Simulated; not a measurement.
MgSe: response to strain

Take MgSe in the rock salt structure (space group Fm-3m, No. 225; a = 5.4496 Å) as the base.

Strains are applied to the cell and any free atomic positions relax.

Method: PBEsol (PAW, no spin-orbit coupling).

| isotropic strain (%) | pressure (GPa) |
|---|---|
| -3 | 7.1 |
| -2.5 | 5.8 |
| -2 | 4.4 |
| -1.5 | 3.2 |
| -1 | 2.1 |
| -0.5 | ? |
| 0 | 0.0 |
| 0.5 | -0.9 |
| 2.5 | -4.1 |

Q: Fit P = P₀ − Bδ + Cδ² with δ = (1 + ε)³ − 1 to the rows shown and predict the withheld row.

A: Least squares on the printed values gives P₀ = 0.0 GPa, B = 66.1 GPa, C = 172 GPa (largest residual 0.1 GPa); this predicts 1.0 GPa, and the run gives 1.0 GPa, in agreement.

No phonon test of stability was made.
